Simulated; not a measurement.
Consider a 32-atom cell of Cd(S,Se) started in the wurtzite structure, site fractions S 0.625, Se 0.375, short-range order +0.02 among the nearest mixed sites (0 is random, a negative value favours unlike neighbours), space group Cm at the end. Its start:

```
CELL_PARAMETERS angstrom
      8.54933     0.00000     0.00000
     -4.27466     7.40320     0.00016
      0.00000     0.00030    13.95334
ATOMIC_POSITIONS crystal
  Cd 0.17214 0.34428 0.00877
  Cd 0.16644 0.33288 0.49768
  Cd 0.17346 0.82898 0.00761
  Cd 0.17841 0.83941 0.49288
  Cd 0.66581 0.33161 0.00997
  Cd 0.66080 0.32160 0.49885
  Cd 0.65552 0.82898 0.00761
  Cd 0.66100 0.83941 0.49288
  Cd 0.33227 0.16707 0.25083
  Cd 0.33799 0.17811 0.74623
  Cd 0.33262 0.66524 0.25049
  Cd 0.32700 0.65400 0.75399
  Cd 0.83480 0.16707 0.25083
  Cd 0.84012 0.17811 0.74623
  Cd 0.83364 0.66727 0.24363
  Cd 0.82829 0.65659 0.74732
  S  0.16663 0.33326 0.19173
  S  0.16676 0.33351 0.68315
  S  0.16937 0.83459 0.19133
  Se 0.16998 0.83449 0.68537
  S  0.66532 0.33065 0.19275
  S  0.66520 0.33039 0.68410
  S  0.66522 0.83459 0.19133
  Se 0.66451 0.83449 0.68537
  S  0.33314 0.16984 0.43571
  Se 0.33115 0.16650 0.93803
  S  0.33115 0.66230 0.43509
  S  0.33282 0.66565 0.93875
  S  0.83670 0.16984 0.43571
  Se 0.83535 0.16650 0.93803
  Se 0.83229 0.66458 0.43596
  Se 0.83410 0.66820 0.93978
```

The mixing enthalpy is taken against the end members in the wurtzite type, relaxed in the same cell and mesh.

Method: PBE (plane waves to 420 eV, PAW). Scalar-relativistic, without spin–orbit coupling; PBE gaps are too small against experiment. Its k-point mesh 4×4×2, Fermi–Dirac width 0.01 eV.

| end member | weight | volume per atom (Å³) | PBE gap (eV) |
|---|---|---|---|
| CdS | 0.625 | 25.98 | 1.12 |
| CdSe | 0.375 | 29.76 | 0.54 |

### Question
Predict the alloy's volume, bond lengths, mixing enthalpy and gap.

### Answer
| Item | Value |
|---|---|
| volume per atom | 27.37 Å³ |
| Cd–S bonds | 2.580 Å on average, from 2.561 to 2.596 (40) |
| Cd–Se bonds | 2.663 Å on average, from 2.646 to 2.684 (24) |
| mixing enthalpy per site of the mixed sublattice | 12 meV |
| departure of the mean lattice parameter from Vegard's line | under 0.15 %, inside the noise of the relaxations |
| PBE gap over the mesh and listed points off it | 0.79 eV |
| gap bowing from this cell (PBE) | 0.5 eV |
